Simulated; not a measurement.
**CdTe: alloy series**

Consider CdTe in the zinc blende structure (space group F-43m, No. 216; a = 6.558 Å).

The other end (x = 1) is HgTe in the zinc blende structure (space group F-43m, No. 216): 35.49 Å³/atom, gap zero.

Hg replaces a fraction x of Cd; each row is one arrangement (x, atoms in the cell, starting space group or random), fully relaxed.

Level of theory: Kohn–Sham DFT with the r2SCAN functional, run with PAW and 500 eV plane waves, scalar-relativistic without spin-orbit coupling.

Candidates:
(a) x(Hg) = 0.667, 6 atoms, Imm2
(b) x(Hg) = 0.25, 8 atoms, P-43m
(c) x(Hg) = 0.5, 8 atoms, Cm

Before the change:

The band gap comes out as 1.17 eV.

Question: Order them by band gap, highest first.

Answer: (b) x(Hg) = 0.25, 8 atoms, P-43m (0.69 eV), (c) x(Hg) = 0.5, 8 atoms, Cm (0.29 eV), (a) x(Hg) = 0.667, 6 atoms, Imm2 (zero)

These are small ordered cells, not random alloys; other orderings at the same x differ. Spin-orbit coupling, missing from the scalar runs, can matter with Hg and Te. No phonon test of stability was made. All final runs are without spin polarisation. Gaps under 0.05 eV, about the width of the smearing, are given as zero. A zero or small gap of CdHg2Te3, HgTe and CdHgTe2 can be the functional's error rather than a property of the material.
